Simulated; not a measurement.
Unnamed-code run on GaN (P6_3mc, 12 atoms in the cell): self-consistent single point.

Method of the run: RPBE, PAW files made with PBE (plane waves; the unnamed code).

```
CELL_PARAMETERS angstrom
      3.13745     0.00000     0.00000
     -1.56873     2.71712     0.00000
      0.00000     0.00000    15.39536
ATOMIC_POSITIONS crystal
  Ga 0.00000 0.00000 0.00000
  Ga 0.00000 0.00000 0.50000
  Ga 0.66667 0.33333 0.83325
  Ga 0.33333 0.66667 0.33325
  Ga 0.66667 0.33333 0.16650
  Ga 0.33333 0.66667 0.66650
  N  0.00000 0.00000 0.87460
  N  0.00000 0.00000 0.37460
  N  0.66667 0.33333 0.70785
  N  0.33333 0.66667 0.20785
  N  0.66667 0.33333 0.04150
  N  0.33333 0.66667 0.54150
```

Reference input (self-consistent single point, DFT, PBE, plane waves, PAW files): kpoints.mp_grid.grid = 12 12 3; hamiltonian.xc = pbe; hamiltonian.pseudopotentials = {kind: paw} (the program's default PAW files); scf.occupations.method = gaussian; scf.occupations.width = 0.2 eV. This run's input differs from it in these lines:

Unnamed-code input:
```diff
@@ -22,3 +22,3 @@
 hamiltonian:
-  xc: pbe
+  xc: rpbe
   pseudopotentials: { paw: { folder: ./paw }, kind: paw }
```

The program printed (abridged):

```
SCF iter   1: F=—  HF=-25053.390461 eV  |F-HF|=—  |Δ(HF+E_count)|=         —  Δρ=1.21e-1  dr2=1.66e1  ethr=3.10e-3  ⟨swp⟩=5.5  Hψ=7976  notcnv=0
all-band conjugate gradients solve this SCF's bands
preconditioner: auto → Resta (q_TF=auto, 2.641 Å⁻¹)
SCF iter   2: F=—  HF=-25049.778785 eV  |F-HF|=—  |Δ(HF+E_count)|=    3.61e0  Δρ=5.71e-2  dr2=3.62e0  ethr=3.10e-3  ⟨swp⟩=2.0  Hψ=5084  notcnv=0  defer=244
   [... lines left out ...]
SCF iter   7: F=—  HF=-25049.004469 eV  |F-HF|=—  |Δ(HF+E_count)|=   8.98e-5  Δρ=7.66e-5  dr2=7.08e-6  ethr=4.92e-8  ⟨swp⟩=2.0  Hψ=4278  notcnv=0  defer=244
SCF iter   8: F=—  HF=-25049.004488 eV  |F-HF|=—  |Δ(HF+E_count)|=   1.98e-5  Δρ=2.24e-5  dr2=4.48e-7  ethr=6.56e-9  ⟨swp⟩=2.0  Hψ=4324  notcnv=0  defer=244
SCF iter   9: F=—  HF=-25049.004489 eV  |F-HF|=—  |Δ(HF+E_count)|=   4.86e-7  Δρ=1.39e-5  dr2=1.49e-7  ethr=9.26e-11  ⟨swp⟩=11.9  Hψ=12583  notcnv=0
SCF iter  10: F=-25049.004489 eV  HF=-25049.004489 eV  |F-HF|=3.21e-8  |Δ(HF+E_count)|=   9.16e-8  Δρ=3.85e-6  dr2=2.17e-8  ethr=9.26e-11  ⟨swp⟩=4.2  Hψ=8909  notcnv=0
SCF 1 converged in 10 iterations: F = -25049.004489 eV  dr2 = 2.17e-8
Free energy (F): -25049.004489 eV
Internal energy: -25049.004489 eV  (E = F + TS)
E sigma→0 (E₀):  -25049.004489 eV
Fermi energy:    11.545241 eV
--- Forces (eV/Å), atoms counted from 1 ---
  atom   1  Ga    -0.00000000     0.00000000    -0.11931348
  atom   2  Ga    -0.00000000    -0.00000000    -0.11931348
  atom   3  Ga     0.00000000    -0.00000000    -0.05568134
  atom   4  Ga     0.00000000     0.00000000    -0.05568134
  atom   5  Ga    -0.00000000     0.00000000     0.01022805
  atom   6  Ga    -0.00000000    -0.00000000     0.01022805
  atom   7  N      0.00000000    -0.00000000     0.08278636
  atom   8  N      0.00000000     0.00000000     0.08278636
  atom   9  N      0.00000000    -0.00000000     0.08849215
   [... lines left out ...]
  atom  12  N      0.00000000    -0.00000000    -0.00650624
--- Stress (GPa, compression-positive) ---
       19.580000       0.000000       0.000000
        0.000000      19.580000       0.000000
        0.000000       0.000000      18.269520
  P = ⅓ Tr σ = 19.1432 GPa (191.432 kbar)
  The stress holds the Pulay correction. Without it, at fixed plane waves, as pw.x and ABINIT print it: P = 18.8574 GPa
```

The run converged in 10 iterations. Against the reference run the pressure goes from 14.69 to 19.14 GPa, the largest force goes from 0.114 to 0.119 eV/Å and the gap on the mesh goes from 2.062 to 2.097 eV.

The starting cell was generated: these elements placed on a structure prototype, without a prior relaxation; it need not be a known phase or ordering of this composition. Its lattice was rescaled by a random factor within 2.5 % of one. With a pressure of about 19 GPa the cell is away from its equilibrium volume at this level. The unnamed code's pressure includes its estimate of the finite-basis (Pulay) stress.

Cost on one core of a shared machine: roughly 40 s.
